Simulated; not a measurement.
A bare Fe wire along [100], 5 atoms a period, relaxed period 2.650 Å, atoms relaxed at each strain.

| strain | energy (meV a period) | axial force (nN) |
|---|---|---|
| -0.015 | +7.8 | -0.64 |
| +0.015 | +6.9 | +0.54 |

Method: PBE (plane waves to 420 eV, PAW). Mesh 1×1×22. Collinear spin, started with parallel moments, and moments remain. Isolated but for its images some 11 Å away. An idealised model, cut from the bulk lattice. Only distortions within the start's symmetry and period were free. No Hubbard term is applied. Fermi–Dirac width 0.05 eV. Buckling under compression is shut out by symmetry and the short period. Energies are free energies at a Fermi–Dirac width of 0.05 eV, from the unstrained cell.

Problem. Work out the axial stiffness dF/dε in two ways.

Solution. From the forces: (+0.54 − (-0.64))/0.030 = 39.3 nN. From the energies: (E₊ + E₋)/(ε² c) = 0.0147 eV/(0.015² × 2.650 Å) = 24.65 eV/Å = 39.5 nN. The two agree to within 1 %.
